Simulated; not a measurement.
Base system: Sr in the fcc (Cu type) structure (space group Fm-3m, No. 225).

```xyz
1
Lattice="0.0000 3.0145 3.0145 3.0145 0.0000 3.0145 3.0145 3.0145 0.0000" Properties=species:S:1:pos:R:3 pbc="T T T"
Sr     0.0000     0.0000     0.0000
```

Cartesian axes are those of the cell as printed.

The values are results of DFT with PBE, PAW potentials and a 420 eV plane-wave cutoff, without spin-orbit coupling, not measurements.

Base values:

```
Quantity                         Value
-----------------------------  -------
Pressure                       0.0 GPa
Shortest interatomic distance  4.263 Å
```

Now apply this change: the cell is stretched by 3.00 % along z with no lateral relaxation, atoms relaxed at fixed cell.

Task: What does the calculation give for the pressure, energy relative to the base and shortest interatomic distance after the change?

Result: The pressure (mean of the normal stresses, compression positive) goes from zero to -0.3 GPa; the energy grows by 2.2 meV/atom; the shortest interatomic distance remains 4.263 Å.

The cells carry an imposed strain or load. Whether these cells are dynamically stable was not tested.
